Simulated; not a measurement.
# Input and output of a self-consistent single point for ZnSe (R3m, 2 atoms in the cell) (unnamed code)

Method: LDA (PW92), default PAW files made with PBE (plane waves; the unnamed code).

This input was run:

Unnamed-code input:
```yaml
crystal:
  lattice:
    - [0.00000000, 2.82082500, 2.82082500]
    - [2.82082500, 0.00000000, 2.82082500]
    - [2.82082500, 2.82082500, 0.00000000]
  atoms:
    - { symbol: Zn, position_ang: [0.02886832, 0.02886832, 0.02886832] }
    - { symbol: Se, position_ang: [1.41041250, 1.41041250, 1.41041250] }
basis:
  ecutwfc: 30.9 Ry
kpoints:
  mp_grid: { grid: [8, 8, 8] }
hamiltonian:
  xc: lda
  pseudopotentials: { kind: paw }
scf:
  occupations: { method: fermi_dirac, width: 0.0007 Ry }
output:
  forces: true
  eigenvalues: true
  stress: true
```

Output (repeated stretches shortened):

```
WARN dft: RAYON_NUM_THREADS=1 ignored (pool sized by the plan → 1); use --threads N
Pseudopotentials: kind: paw
Pseudopotential: Zn, paw, valence charge 12
Pseudopotential: Se, paw, valence charge 16
Crystal: 2 atoms, lattice volume = 44.891 Å³
Basis set: ecut = 420.4159175005146 eV, 893 PW (Γ)
Bands: 18, of which v1, the nominal top of the filled ones, is band 14 counted from 1 (13 counted from 0)
Symmetry: 6 space group operations
Space group: R3m (ITA 160), of the structure as read, at distance tolerance 3.6e-5 Å
k-points: 65 of 512 (time reversal used)
PAW frozen core: Zn, regenerated for the run's functional, and the local potential with it
PAW frozen core: Se, regenerated for the run's functional, and the local potential with it
Initial density: superposition of atomic densities (neutral atoms: chi_scale 0, normalization atom), corrected by the library's trained network
Initial wavefunctions: pseudopotential atomic-orbital guess
Eigensolver: davidson
Functional: x = slater, c = lda
SCF iter   1: F=—  HF=-8630.830779 eV  |F-HF|=—  |Δ(HF+E_count)|=         —  Δρ=5.36e-3  dr2=7.67e-3  ethr=1.77e-3  ⟨swp⟩=6.0  Hψ=6060  notcnv=0
all-band conjugate gradients solve this SCF's bands
preconditioner: auto → none
SCF iter   2: F=—  HF=-8630.828443 eV  |F-HF|=—  |Δ(HF+E_count)|=   2.34e-3  Δρ=2.03e-3  dr2=8.86e-4  ethr=2.74e-5  ⟨swp⟩=2.0  Hψ=2471  notcnv=0
SCF iter   3: F=—  HF=-8630.828345 eV  |F-HF|=—  |Δ(HF+E_count)|=   9.83e-5  Δρ=1.39e-3  dr2=3.80e-4  ethr=3.16e-6  ⟨swp⟩=2.0  Hψ=1951  notcnv=0
SCF iter   4: F=—  HF=-8630.828250 eV  |F-HF|=—  |Δ(HF+E_count)|=   9.51e-5  Δρ=2.72e-4  dr2=2.98e-5  ethr=1.36e-6  ⟨swp⟩=2.0  Hψ=1950  notcnv=0
SCF iter   5: F=—  HF=-8630.828236 eV  |F-HF|=—  |Δ(HF+E_count)|=   1.34e-5  Δρ=1.99e-5  dr2=1.93e-7  ethr=1.07e-7  ⟨swp⟩=2.0  Hψ=1689  notcnv=0
SCF iter   6: F=-8630.828236 eV  HF=-8630.828236 eV  |F-HF|=3.05e-8  |Δ(HF+E_count)|=   6.61e-8  Δρ=5.63e-6  dr2=9.48e-9  ethr=3.57e-10  ⟨swp⟩=5.9  Hψ=5504  notcnv=0
SCF 1 converged in 6 iterations: F = -8630.828236 eV  dr2 = 9.48e-9
SCF converged after 6 iterations
Free energy (F): -8630.828236 eV
Harris-Foulkes:  -8630.828236 eV  (|F-HF|=3.05e-8)
Internal energy: -8630.828236 eV  (E = F + TS)
E sigma→0 (E₀):  -8630.828236 eV
Fermi energy:    7.208172 eV
--- Per-component energies (eV) ---
  E_band       = -389.962705
  E_kinetic    = 251.135532
  E_local      = -4383.624457  (includes V_loc(G=0)·N_el)
  E_nonlocal   = 27.685528
  E_hartree    = 2025.848544
  E_xc         = -239.150543
  E_vxc        = -152.086881  (∫ρ·V_xc dr)
  E_paw        = -3583.380840  (= ΣΔE_a)
  E_vpaw       = -184.775153  (= ΣTr[D̂ρ^β])
  E_aug_tail   = -0.000952  (compensation charges beyond the density's cutoff)
  E_ewald      = -2733.115551
  E_core_change = 3.774504  (= ΣΔE_core)
  E_smearing   = -0.000000  (= −TS)
  E_closure    = -0.000000  (closes the sum)
  Σ components = -8630.828236   (vs F -8630.828236, Δ=0.00e0)
--- Forces (eV/Å), atoms counted from 1 ---
  atom   1  Zn    -0.17466331    -0.17466331    -0.17466331
  atom   2  Se     0.17466097     0.17466097     0.17466097
  max |Σ_I F_I| component: 2.34e-6 eV/Å
--- Stress (GPa, compression-positive) ---
       -2.527508       0.560425       0.560425
        0.560425      -2.527508       0.560425
        0.560425       0.560425      -2.527508
  P = ⅓ Tr σ = -2.5275 GPa (-25.275 kbar)
  The stress holds the Pulay correction. Without it, at fixed plane waves, as pw.x and ABINIT print it: P = -2.5704 GPa
--- Band table (eV; the first three rows and the last of 65) ---
  k-point 0: bands = ["-40.4397", "-40.4346", "-40.4346", "-40.4277", "-40.4277", "-6.7679", "-0.1026", "-0.0528", "-0.0528", "0.3036", "0.3036", "6.5692", "6.6776", "6.6776", "7.7322", "12.3326", "12.3326", "12.4163"]
  k-point 1: bands = ["-40.4397", "-40.4346", "-40.4346", "-40.4277", "-40.4277", "-6.6651", "-0.0877", "-0.0442", "-0.0393", "0.3020", "0.3028", "5.2732", "6.4226", "6.5294", "8.7698", "12.2586", "12.5654", "12.6850"]
  k-point 2: bands = ["-40.4397", "-40.4346", "-40.4345", "-40.4277", "-40.4276", "-6.3979", "-0.0489", "-0.0106", "0.0104", "0.3026", "0.3064", "3.5169", "6.0817", "6.2142", "9.2184", "12.8852", "13.0351", "13.1401"]
  k-point 64: bands = ["-40.4397", "-40.4343", "-40.4343", "-40.4277", "-40.4277", "-5.9366", "0.0491", "0.0491", "0.3185", "0.3185", "0.4530", "1.1479", "5.7368", "5.7368", "9.1093", "12.9978", "12.9978", "15.0743"]
```

The run converged in 6 iterations.

The starting cell has typed, rounded lattice constants, without a prior relaxation at this level. Its lattice was rescaled by up to half a per cent. One atom was moved a little off its site on purpose. The unnamed code's pressure includes its estimate of the finite-basis (Pulay) stress.
